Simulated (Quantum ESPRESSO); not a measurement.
**Parameter sweep on Cs (Im-3m, 1 atom in the cell)**

```xyz
1
Lattice="3.0972 3.0972 3.0972 -3.0972 3.0972 3.0972 -3.0972 -3.0972 3.0972" Properties=species:S:1:pos:R:3 pbc="T T T"
Cs     0.0000     0.0000     0.0000
```

Base run A: PBE, PSlibrary PAW (PBE) pseudopotentials in Quantum ESPRESSO 7.5, self-consistent single point.

Its settings: ecutwfc = 40 Ry; ecutrho = 280 Ry; occupations = smearing; smearing = cold; degauss = 0.0073499 Ry; potentials = {Cs: Cs.pbe-spn-kjpaw_psl.1.0.0.UPF}; K_POINTS = automatic 8 8 8 0 0 0; conv_thr = 1e-08 Ry.

The starting cell comes from a database of computed structures (which also holds hypothetical and non-ambient phases and stackings), without a prior relaxation at this level. Its lattice was rescaled by a random factor within 2.5 % of one.

ΔF is the free energy per atom less that of run A. All runs keep the 8 8 8 mesh, which is coarse for the narrower widths in a metal, so shifts of a few meV/atom partly reflect the mesh and would change on a denser one.

| run | degauss | ΔF (meV/atom) | pressure (GPa) | TS (meV/atom) |
|---|---|---|---|---|
| A | 0.0073499 Ry | 0.00 | -0.03 | 3.9 |
| B | 0.000146997 Ry | 3.6 | -0.02 | 0.0 |
| C | 0.000734986 Ry | 3.5 | -0.01 | 0.1 |
| D | 0.0018375 Ry | 3.0 | -0.02 | 1.0 |
| E | 0.0036749 Ry | 1.93 | -0.03 | 2.2 |
| F | 0.011025 Ry | -2.1 | -0.03 | 6.1 |
| G | 0.0147 Ry | -4.0 | -0.04 | 7.3 |
| H | 0.02205 Ry | -7.8 | -0.04 | 12.2 |
| I | 0.036749 Ry | -18.3 | -0.05 | 35.0 |
| J | 0.058799 Ry | -51.9 | -0.04 | 129.3 |

Run I against A: The free energy goes down by 18.3 meV/atom and the pressure moves little (-0.03 to -0.05 GPa).

Run H against A: The free energy drops by 7.8 meV/atom and the pressure moves little (-0.03 to -0.04 GPa).
